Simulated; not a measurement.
Step by step: reaction energy

We look at the reaction energy. Reaction: Co (hcp) + 3 P (black phosphorus) → CoP3 (Im-3). The sign is products less reactants.

CoP3 (Im-3), 16 atoms in the primitive cell that was run, the relaxed perfect crystal, atoms not moved again; spin state with PBE: no moments. Conventional cell: a = 7.640 Å, b = 7.640 Å, c = 7.640 Å, α = 90.00°, β = 90.00°, γ = 90.00°.

Co (hcp, P6₃/mmc), 2 atoms in the cell; spin state with PBE: parallel moments, net moment 3.2 μB a cell.

The program with PAW potentials; structures come from PBE+D3(BJ) relaxations, nuclei static, no net charge. The program runs with its default PAW set. Other levels take these structures. The lattices are those relaxed with PBE+D3(BJ), so at other levels the solids can be strained, which adds to the spread. A D4 dispersion term was computed beside r2SCAN and is taken off here; LDA was run without one. No search over spin orders was made beyond those shown. The state moves with the level: Co (hcp) has a net moment of 3.5 μB with r2SCAN and 3.2 μB with PBE.

Total energies of the cells in eV, at zero smearing width. They compare only within one column; the weights balance every element.

```
cell                  atoms  weight        r2SCAN           LDA
--------------------  -----  ------  ------------  ------------
CoP3 (Im-3)              16      +1  -29644.32554  -28973.17331
Co (hcp)                  2      −2  -10263.05322  -10125.48829
P (black phosphorus)      4      −3   -3036.47913   -2903.83067
```

r2SCAN: (-29644.32554) − 2 × (-10263.05322) − 3 × (-3036.47913) = -8.782 eV; dividing by 4 gives -2.20 eV.

LDA: (-28973.17331) − 2 × (-10125.48829) − 3 × (-2903.83067) = -10.705 eV; dividing by 4 gives -2.68 eV.

What follows from the r2SCAN value: Per mole of the reaction as written, -2.195 eV × 96.485 = -211.8 kJ.
